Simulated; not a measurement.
A periodic model of liquid or glassy (it is in mid-quench) Ge-Sb-Te (Ge8Sb16Te32): The frame is taken from the quench, at a set temperature of 797 K (mean kinetic temperature of the ramp that ends there 896 K), run with the CHGNet potential and a short-range wall. The volume is set by the preparation, not predicted. It is a model cell: composition and starting density were chosen by hand, and all elements were melted together. Levels lie close to the Fermi energy in this frame, and no moments were tried. The stretch lasted under a few ps.

```
CELL_PARAMETERS angstrom
     12.20797     0.00000     0.00000
      0.00000    12.20797     0.00000
      0.00000     0.00000    12.20797
ATOMIC_POSITIONS crystal
  Ge 0.73212 0.88811 0.84129
  Ge 0.01122 0.33848 0.82914
  Ge 0.11848 0.33831 0.61889
  Ge 0.59425 0.34678 0.88462
  Ge 0.03773 0.49333 0.98263
  Ge 0.59169 0.71461 0.95857
  Ge 0.69863 0.76198 0.15521
  Ge 0.75894 0.54529 0.40892
  Sb 0.35718 0.23276 0.58310
  Sb 0.55754 0.19423 0.07432
  Sb 0.05999 0.98241 0.87821
  Sb 0.24473 0.67747 0.61836
  Sb 0.09671 0.75595 0.94911
  Sb 0.02157 0.00345 0.26599
  Sb 0.38940 0.64196 0.38593
  Sb 0.38027 0.98213 0.87144
  Sb 0.56555 0.02112 0.60401
  Sb 0.33456 0.25459 0.18039
  Sb 0.22197 0.89186 0.28177
  Sb 0.68757 0.01680 0.38078
  Sb 0.63617 0.30781 0.35887
  Sb 0.94142 0.66433 0.46839
  Sb 0.09204 0.31702 0.17158
  Sb 0.98456 0.49290 0.26955
  Te 0.13537 0.52584 0.45881
  Te 0.39020 0.40740 0.36862
  Te 0.04247 0.13277 0.66807
  Te 0.79718 0.33534 0.80798
  Te 0.40264 0.98395 0.41702
  Te 0.93747 0.88331 0.06565
  Te 0.45281 0.79931 0.62919
  Te 0.26565 0.45902 0.98570
  Te 0.67168 0.71932 0.47647
  Te 0.61920 0.42195 0.14799
  Te 0.20696 0.92294 0.71496
  Te 0.60097 0.25732 0.59138
  Te 0.53201 0.54963 0.79160
  Te 0.25772 0.07919 0.06037
  Te 0.85911 0.83907 0.32307
  Te 0.85768 0.61946 0.10788
  Te 0.48823 0.53972 0.56622
  Te 0.30244 0.23042 0.79342
  Te 0.14034 0.85393 0.47568
  Te 0.59175 0.98060 0.15446
  Te 0.85042 0.28773 0.16822
  Te 0.48595 0.67885 0.15533
  Te 0.78573 0.68137 0.81485
  Te 0.12452 0.18825 0.37311
  Te 0.85561 0.47151 0.57387
  Te 0.57695 0.06466 0.82370
  Te 0.05190 0.65198 0.73879
  Te 0.84900 0.16547 0.42475
  Te 0.81070 0.92957 0.63063
  Te 0.34720 0.75061 0.91484
  Te 0.90891 0.18244 0.95981
  Te 0.14791 0.66964 0.17302
```

All values below come from PBE-D3(BJ), scalar-relativistic without spin-orbit coupling, PAW (unnamed code default set, large-core Te) (plane waves to 420 eV). Sampling: one k-point at (1/4, 1/4, 1/4); Fermi-Dirac width 0.1 eV; no spin polarisation. One k-point is coarse where levels lie close to the Fermi energy, as here: forces can move by some tenths of an eV/Å on a denser mesh.

### Question
What static pressure (without the ions' kinetic part) does the frame have on this sampling and cutoff?

### Answer
0.97 GPa

### Question
Give the forces on the atoms.

### Answer

| atom | Fx | Fy | Fz |
|---|---|---|---|
| Ge1 | 0.74 | 0.07 | -0.05 |
| Ge2 | 0.90 | 0.38 | 0.01 |
| Ge3 | 0.09 | -0.12 | 0.24 |
| Ge4 | -0.76 | 0.20 | 0.26 |
| Ge5 | 0.66 | -0.24 | -0.17 |
| Ge6 | 0.10 | 0.08 | -0.66 |
| Ge7 | -0.33 | 0.43 | 0.28 |
| Ge8 | -0.60 | -1.53 | -1.66 |
| Sb9 | 0.13 | -0.22 | -1.12 |
| Sb10 | -0.46 | 0.72 | 0.10 |
| Sb11 | -0.24 | 0.91 | 0.18 |
| Sb12 | 0.23 | 0.11 | -0.36 |
| Sb13 | 0.35 | -0.50 | 0.30 |
| Sb14 | -0.44 | 0.83 | -0.38 |
| Sb15 | -0.37 | 0.51 | -0.79 |
| Sb16 | -1.61 | -0.26 | 0.44 |
| Sb17 | 0.19 | -0.47 | -0.58 |
| Sb18 | 0.46 | 0.48 | 0.05 |
| Sb19 | 1.48 | -0.65 | -2.13 |
| Sb20 | -0.22 | -0.55 | -0.65 |
| Sb21 | -0.12 | -0.16 | 0.40 |
| Sb22 | 0.58 | 0.61 | 0.87 |
| Sb23 | 0.45 | -0.88 | -0.52 |
| Sb24 | -0.60 | 0.75 | 0.02 |
| Te25 | 0.54 | -0.52 | -0.11 |
| Te26 | 0.29 | -0.12 | 0.01 |
| Te27 | -0.38 | -0.34 | -0.37 |
| Te28 | 0.02 | 0.06 | -0.68 |
| Te29 | 0.00 | 0.23 | -0.01 |
| Te30 | -0.88 | 0.10 | 0.06 |
| Te31 | 0.55 | 0.35 | 0.06 |
| Te32 | -0.13 | -0.03 | 0.08 |
| Te33 | -0.70 | 1.18 | 0.55 |
| Te34 | 0.04 | 0.34 | -1.13 |
| Te35 | 0.65 | 0.13 | -0.88 |
| Te36 | -0.31 | 0.45 | 0.35 |
| Te37 | 0.25 | -0.19 | 1.27 |
| Te38 | -0.60 | -0.72 | -0.28 |
| Te39 | -0.85 | 0.44 | -0.34 |
| Te40 | -0.15 | -0.62 | -0.41 |
| Te41 | 0.40 | -0.54 | -0.31 |
| Te42 | -0.12 | 0.53 | 1.19 |
| Te43 | -1.09 | -0.39 | 1.86 |
| Te44 | 0.12 | -0.14 | 0.33 |
| Te45 | -0.08 | -0.42 | 0.06 |
| Te46 | 0.01 | -0.49 | 0.64 |
| Te47 | 0.18 | -0.59 | 0.00 |
| Te48 | 0.62 | 0.65 | 0.35 |
| Te49 | 0.44 | -1.29 | 1.53 |
| Te50 | 1.24 | 1.18 | 0.93 |
| Te51 | -1.03 | -0.43 | 0.07 |
| Te52 | 0.29 | 0.91 | 0.19 |
| Te53 | -0.36 | 0.04 | 0.31 |
| Te54 | 0.38 | -0.29 | -0.09 |
| Te55 | -0.29 | -0.08 | 0.02 |
| Te56 | 0.36 | 0.10 | 0.70 |
(forces in eV/Å)
